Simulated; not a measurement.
Start from Mg2Ge in the anti-fluorite structure (space group Fm-3m, No. 225; a = 6.2865 Å). Axes: x, y, z lie along the cube axes.

Level of theory: Kohn–Sham DFT with the LDA functional, run with PAW and 420 eV plane waves, spin-orbit coupling left out.

Perturbation: the cell is stretched by 2.00 % along z with no lateral relaxation; the atoms relax in the strained cell.

Task: Predict the stress tensor and what it implies for the stiffness.

Result: Stress of the strained cell less that of the base (GPa, compression positive):
```
  -0.45    0.00    0.00
   0.00   -0.45    0.00
   0.00    0.00   -2.29
```

Then −Δσ_ii/ε with ε = 0.0200 gives secant stiffness values (nonlinear terms included at this strain): C33 ≈ 114 GPa, C13 ≈ 23 GPa and C23 ≈ 23 GPa.

No phonon test of stability was made.
